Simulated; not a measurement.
A self-consistent single point of PbI2 (P-3m1, 3 atoms in the cell) with the unnamed code.

Computed with LDA (PW92), default PAW files made with PBE (plane waves; the unnamed code).

```yaml
crystal:
  lattice:
    - [4.61269, 0.00000, 0.00000]
    - [-2.30634, 3.99471, 0.00000]
    - [0.00000, 0.00000, 7.25703]
  atoms:
    - { symbol: Pb, position: [0.00000, 0.00000, 0.00000] }
    - { symbol: I, position: [0.66667, 0.33333, 0.74095] }
    - { symbol: I, position: [0.33333, 0.66667, 0.25905] }
```

Reference input (self-consistent single point, DFT, LDA (PW92), plane waves, default PAW files made with PBE): basis.ecutwfc = 420 eV; kpoints.mp_grid.grid = 6 6 3; hamiltonian.xc = lda; hamiltonian.pseudopotentials = {kind: paw} (the program's default PAW files); scf.occupations.method = fixed. This run's input differs from it in these lines:

Unnamed-code input:
```diff
@@ -10,3 +10,3 @@
 basis:
-  ecutwfc: 420.0
+  ecutwfc: 335.0
 kpoints:
```

Output, abridged:

```
SCF iter   1: F=—  HF=-26315.729454 eV  |F-HF|=—  |Δ(HF+E_count)|=         —  Δρ=3.92e-3  dr2=1.82e-2  ethr=1.77e-3  ⟨swp⟩=5.5  Hψ=1820  notcnv=0  defer=44
all-band conjugate gradients solve this SCF's bands
preconditioner: auto → Resta (q_TF=auto, 2.300 Å⁻¹)
SCF iter   2: F=—  HF=-26315.722537 eV  |F-HF|=—  |Δ(HF+E_count)|=   6.92e-3  Δρ=2.19e-3  dr2=3.34e-3  ethr=3.80e-5  ⟨swp⟩=3.2  Hψ=806  notcnv=0  defer=50
   [... lines left out ...]
SCF iter   4: F=—  HF=-26315.722056 eV  |F-HF|=—  |Δ(HF+E_count)|=   3.06e-5  Δρ=1.33e-4  dr2=2.76e-5  ethr=4.93e-7  ⟨swp⟩=2.5  Hψ=794  notcnv=0  defer=48
SCF iter   5: F=—  HF=-26315.722065 eV  |F-HF|=—  |Δ(HF+E_count)|=   8.91e-6  Δρ=2.42e-5  dr2=1.23e-6  ethr=5.75e-8  ⟨swp⟩=2.0  Hψ=595  notcnv=0  defer=42
SCF iter   6: F=—  HF=-26315.722065 eV  |F-HF|=—  |Δ(HF+E_count)|=   4.77e-7  Δρ=9.94e-6  dr2=1.65e-7  ethr=2.55e-9  ⟨swp⟩=2.0  Hψ=884  notcnv=0  defer=41
SCF iter   7: F=-26315.722065 eV  HF=-26315.722065 eV  |F-HF|=6.41e-9  |Δ(HF+E_count)|=   6.18e-8  Δρ=2.03e-6  dr2=8.13e-9  ethr=2.08e-10  ⟨swp⟩=13.2  Hψ=2812  notcnv=0
SCF 1 converged in 7 iterations: F = -26315.722065 eV  dr2 = 8.13e-9
Free energy (F): -26315.722065 eV
Internal energy: -26315.722065 eV  (E = F + TS)
E sigma→0 (E₀):  -26315.722065 eV
Fermi energy:    3.952814 eV
--- Forces (eV/Å), atoms counted from 1 ---
  atom   1  Pb    -0.00000000    -0.00000000     0.00000000
  atom   2  I      0.00000000     0.00000000     0.25866949
  atom   3  I     -0.00000000    -0.00000000    -0.25866949
--- Stress (GPa, compression-positive) ---
       -2.015057       0.000000      -0.000000
        0.000000      -2.015057      -0.000000
       -0.000000      -0.000000      -2.049305
  P = ⅓ Tr σ = -2.0265 GPa (-20.265 kbar)
  The stress holds the Pulay correction. Without it, at fixed plane waves, as pw.x and ABINIT print it: P = -2.3473 GPa
```

The run converged in 7 iterations. Against the reference run the free energy goes up by 5.6 meV/atom, the pressure stays at -2.03 GPa, the largest force moves little (0.260 to 0.259 eV/Å) and the gap on the mesh stays at 2.249 eV.

The starting cell comes from a database of computed structures (which also holds hypothetical and non-ambient phases and stackings), without a prior relaxation at this level. Spin-orbit coupling is off. The unnamed code's pressure includes its estimate of the finite-basis (Pulay) stress. The cutoff lies below the one recommended for these files.
